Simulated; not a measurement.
For antifluorite Na₂O, PBEsol (plane waves, PAW) gives:

```
Item                                 Result
-----------------------------  ------------
lattice parameter a                 5.522 Å
bulk modulus B0                    48.5 GPa
cohesive energy                3.12 eV/atom
band gap at the measured cell       1.92 eV
```

Q: What does PBE0 (plane waves, PAW) give for the same quantities?

A: 
- lattice constant a: 5.508 Å (decreases by 0.3 %)
- bulk modulus: 51.8 GPa (goes up by 6.8 %)
- cohesive energy: 2.81 eV/atom (shrinks by 0.31 eV/atom)
- band gap at the measured cell: 4.07 eV (rises by 2.15 eV)

For comparison: lattice constant a 5.55 Å (measured, room temperature, not corrected to a static lattice; as tabulated in Shukla et al. (1998), arXiv:cond-mat/9803380); cohesive energy 3.05 ± 0.03 eV/atom (worked out here from tabulated enthalpies at 298 K, copied from a table, unchecked, brought to a static lattice with a Debye model, atoms in their spin–orbit ground levels; inputs from the CRC Handbook).

Changes are worked out from the printed values.

Unless a cell is named, each level is at its own relaxed cell (PBEsol 14.03, PBE0 13.92 Å³/atom).

Density-functional gaps are differences of (generalised) Kohn–Sham levels.

The program's density-functional and Hartree–Fock values are scalar-relativistic unless marked +SOC, with PAW data made under PBE.
